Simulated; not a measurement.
**TiC, response to strain**

Consider TiC in the rock salt structure (space group Fm-3m, No. 225; a = 4.333 Å; relaxed with 0.1 eV smearing). Axes: x, y, z lie along the cube axes.

Strains are applied to the cell and any free atomic positions relax; under biaxial strain the out-of-plane vector relaxes too.

All numbers come from plane-wave PAW DFT at the PBE level (unnamed code 420 eV), scalar-relativistic without spin-orbit coupling.

| biaxial strain, plane normal [001], relaxed out of plane (%) | out-of-plane strain (%) |
|---|---|
| -3 | 1.52 |
| -2.5 | 1.26 |
| -2 | ? |
| -1.5 | 0.74 |
| -1 | 0.49 |
| -0.5 | 0.24 |
| 0 | 0.00 |

Problem. Fit ε⊥ = −νε + γε² (strains in %) to the rows shown and predict the withheld row.

Solution. Least squares on the printed values gives ν = 0.48 (the biaxial Poisson response) and γ = 0.009 (largest residual 0.00 %); this predicts 1.00 %, and the run gives 1.00 %, in agreement.

No phonon test of stability was made. All final runs are without spin polarisation.
